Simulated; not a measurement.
# Response to strain in ZnCu

The parent structure is ZnCu in the CsCl type structure (space group Pm-3m, No. 221; a = 2.9642 Å; relaxed with 0.1 eV smearing). Axes: x, y, z lie along the cube axes.

Strains are applied to the cell and any free atomic positions relax; under biaxial strain the out-of-plane vector relaxes too.

Computed with PBE (PAW; 420 eV plane waves; without spin-orbit coupling).

Notes on the quantities. energy relative to the base: free energy F; pressure: mean of the normal stresses, compression positive.

```csv
case,energy relative to the base,pressure,shortest interatomic distance,ratio −ε⊥/ε∥
base,0 meV/atom,0.0 GPa,2.567 Å,–
"biaxial strain −2.50 %, plane normal [111], relaxed out of plane",+14 meV/atom,4.7 GPa,2.515 Å,0.61
"biaxial strain −2.08 %, plane normal [111], relaxed out of plane",+9.6 meV/atom,3.9 GPa,2.523 Å,0.58
"biaxial strain −1.67 %, plane normal [111], relaxed out of plane",+6.1 meV/atom,3.1 GPa,2.532 Å,0.56
"biaxial strain −0.83 %, plane normal [111], relaxed out of plane",+1.5 meV/atom,1.5 GPa,2.549 Å,0.51
"biaxial strain −0.42 %, plane normal [111], relaxed out of plane",+0.4 meV/atom,0.7 GPa,2.558 Å,–
"biaxial strain +0.83 %, plane normal [111], relaxed out of plane",+1.4 meV/atom,-1.4 GPa,2.557 Å,?
"biaxial strain +1.25 %, plane normal [111], relaxed out of plane",+3.2 meV/atom,-2.0 GPa,2.553 Å,0.45
"biaxial strain +1.67 %, plane normal [111], relaxed out of plane",+5.6 meV/atom,-2.7 GPa,2.548 Å,0.45
"biaxial strain +2.50 %, plane normal [111], relaxed out of plane",?,-3.8 GPa,2.539 Å,0.43
```

Task: Fill in the withheld entries from the trend.

Result: 
- biaxial strain +0.83 %, plane normal [111], relaxed out of plane, ratio −ε⊥/ε∥: 0.46
- biaxial strain +2.50 %, plane normal [111], relaxed out of plane, energy relative to the base: +12 meV/atom

Stability against distortions was not tested. All final runs are without spin polarisation.
